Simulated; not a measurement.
# MgB2 (P6/mmm): the defect Mg vacancy

Calculation: PBE, PAW (plane waves to 420 eV). Details: 108-site cell; 4×4×4 shifted k-points; start: the Mg site; not converged in cell size; the relaxation kept the symmetry of the starting site; flagged in the runs: a host that isn't quite at rest in this cell.

Neighbours after relaxation, in Å: of the emptied site: B 2.52, B 2.52, B 2.52, B 2.52, B 2.52, B 2.52, B 2.52, B 2.52 (the shell may go on).

Formation energies E_f are those of the neutral cell. Chemical conditions: B-richest allowed (Δμ(Mg) = -0.083 eV, bounded by MgB4 (Pnma); only phases computed here count, gases as isolated molecules at 0 K); Mg-rich (Δμ(Mg) = 0.00 eV; only phases computed here count, gases as isolated molecules at 0 K). Reference phases: Mg: hcp Mg.

```csv
charge,moment (μB),largest move off a lattice site (Å),"E_f, B-richest allowed (eV)","E_f, Mg-rich (eV)"
0,not spin-polarised,0.07,2.40,2.48
```

Flagged in the runs: a host that isn't quite at rest in this cell.

All states together cost roughly 17 core-minutes.
